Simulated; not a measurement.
A structure of tetragonal ZrO2 (0 0 1) on alpha cristobalite (0 0 1), 1 Ge on Zr sites at each interface, 2 anions of the cut taken off so that formal charges cancel (film strained to the substrate, faces as cut) off equilibrium:

```yaml
crystal:
  lattice:
    - [5.08305, 0.00000, -0.02447]
    - [0.00000, 5.08305, 0.14672]
    - [-0.99391, 0.86689, 28.90867]
  atoms:
    - { symbol: Si, position: [0.24555, 0.22382, 0.14532] }
    - { symbol: Si, position: [0.75099, 0.85114, 0.01222] }
    - { symbol: Si, position: [0.73172, 0.30972, 0.08046] }
    - { symbol: Si, position: [0.30180, 0.69739, 0.20962] }
    - { symbol: O, position: [0.34851, 0.43092, 0.18244] }
    - { symbol: O, position: [0.45946, 0.21691, 0.10440] }
    - { symbol: O, position: [0.68854, 0.58875, 0.04813] }
    - { symbol: O, position: [0.96310, 0.32467, 0.12100] }
    - { symbol: O, position: [0.21212, 0.93436, 0.17146] }
    - { symbol: O, position: [0.81728, 0.07581, 0.04751] }
    - { symbol: Si, position: [0.32820, 0.15686, 0.39953] }
    - { symbol: Si, position: [0.81568, 0.71623, 0.27369] }
    - { symbol: Si, position: [0.80487, 0.19414, 0.33704] }
    - { symbol: Si, position: [0.38623, 0.63256, 0.46103] }
    - { symbol: O, position: [0.45475, 0.41308, 0.42396] }
    - { symbol: O, position: [0.54705, 0.07741, 0.36284] }
    - { symbol: O, position: [0.73193, 0.47440, 0.30919] }
    - { symbol: O, position: [0.05124, 0.24304, 0.37279] }
    - { symbol: O, position: [0.07494, 0.63559, 0.24648] }
    - { symbol: O, position: [0.26005, 0.89738, 0.43335] }
    - { symbol: O, position: [0.57415, 0.77937, 0.23592] }
    - { symbol: O, position: [0.88633, 0.98019, 0.30037] }
    - { symbol: Ge, position: [0.71516, 0.60422, 0.54606] }
    - { symbol: Zr, position: [0.15675, 0.20988, 0.55378] }
    - { symbol: Zr, position: [0.66683, 0.19289, 0.64706] }
    - { symbol: Zr, position: [0.19770, 0.69222, 0.63657] }
    - { symbol: O, position: [0.63562, 0.75607, 0.49092] }
    - { symbol: O, position: [0.77773, 0.27261, 0.53288] }
    - { symbol: O, position: [0.40774, 0.99130, 0.60467] }
    - { symbol: O, position: [0.00169, 0.34040, 0.61465] }
    - { symbol: O, position: [0.21446, 0.47085, 0.49926] }
    - { symbol: O, position: [0.97722, 0.80175, 0.56862] }
    - { symbol: O, position: [0.47276, 0.49456, 0.58849] }
    - { symbol: Zr, position: [0.69591, 0.65608, 0.73192] }
    - { symbol: Zr, position: [0.21880, 0.17151, 0.74135] }
    - { symbol: Zr, position: [0.74794, 0.12502, 0.82413] }
    - { symbol: Zr, position: [0.26055, 0.58916, 0.83925] }
    - { symbol: O, position: [0.41058, 0.91984, 0.69827] }
    - { symbol: O, position: [0.90305, 0.35192, 0.70411] }
    - { symbol: O, position: [0.44323, 0.87263, 0.79589] }
    - { symbol: O, position: [0.00644, 0.40189, 0.79315] }
    - { symbol: O, position: [0.87436, 0.84441, 0.66667] }
    - { symbol: O, position: [0.41263, 0.42962, 0.68323] }
    - { symbol: O, position: [0.91858, 0.92607, 0.76524] }
    - { symbol: O, position: [0.50084, 0.38740, 0.77660] }
    - { symbol: Ge, position: [0.73720, 0.43822, 0.93361] }
    - { symbol: Zr, position: [0.20652, 0.05944, 0.92025] }
    - { symbol: O, position: [0.47191, 0.66484, 0.90824] }
    - { symbol: O, position: [0.91510, 0.35471, 0.88112] }
    - { symbol: O, position: [0.03429, 0.28709, 0.96356] }
    - { symbol: O, position: [0.00884, 0.86808, 0.86253] }
    - { symbol: O, position: [0.42214, 0.22333, 0.86516] }
    - { symbol: O, position: [0.89447, 0.76084, 0.96758] }
    - { symbol: O, position: [0.54554, 0.15409, 0.96244] }
```

Level of theory: PBE (plane waves to 420 eV, PAW). Scalar-relativistic, without spin–orbit coupling; the runs are not spin-polarised. Its k-point mesh 5×5×1, Fermi–Dirac width 0.05 eV.

Task: What forces act on the atoms (eV/Å, in the order given), and what is the pressure?

Result: 
```
atom      Fx      Fy      Fz
----  ------  ------  ------
Si1    0.043   0.158  -0.173
Si2    0.146   0.621  -0.336
Si3   -0.091   0.068  -0.125
Si4   -0.026   0.076  -0.006
O5     0.001   0.038  -0.037
O6     0.005   0.145  -0.075
O7    -0.145   0.470  -0.458
O8    -0.033   0.162  -0.231
O9    -0.004   0.142  -0.167
O10    0.078  -0.104   0.009
Si11   0.081   0.064   0.023
Si12  -0.045  -0.012   0.057
Si13  -0.021  -0.033   0.047
Si14  -0.016  -0.290   0.191
O15   -0.046  -0.060  -0.143
O16    0.031  -0.018  -0.027
O17   -0.001   0.024  -0.067
O18   -0.025   0.032  -0.050
O19    0.017   0.009  -0.098
O20   -0.004   0.091   0.006
O21   -0.061   0.042  -0.085
O22    0.042  -0.052  -0.063
Ge23   0.072  -0.243   0.311
Zr24  -0.383   0.031   0.517
Zr25   0.126  -0.066   0.221
Zr26  -0.290   0.009   0.332
O27   -0.217   0.320  -0.149
O28    0.429  -0.117   0.096
O29   -0.226  -0.110  -0.142
O30    0.028   0.053  -0.085
O31    0.050  -0.123   0.059
O32    0.248   0.419  -0.060
O33   -0.074   0.045   0.062
Zr34   0.118   0.151   0.004
Zr35  -0.296  -0.151  -0.008
Zr36   0.074  -0.155  -0.291
Zr37  -0.382  -0.177  -0.333
O38    0.063   0.039   0.211
O39    0.034   0.205   0.108
O40    0.084  -0.063   0.369
O41    0.144  -0.088   0.283
O42    0.110   0.077  -0.143
O43    0.076  -0.015  -0.173
O44    0.111  -0.030  -0.013
O45    0.010  -0.177  -0.036
Ge46   0.430  -0.257   0.385
Zr47  -0.112   0.171  -0.002
O48   -0.156  -0.046   0.098
O49    0.135  -0.245  -0.083
O50    0.159  -0.284  -0.246
O51    0.148  -0.056   0.216
O52   -0.074   0.122   0.130
O53    0.139  -0.197  -0.074
O54   -0.500  -0.614   0.240
```

Pressure: -2.38 GPa.
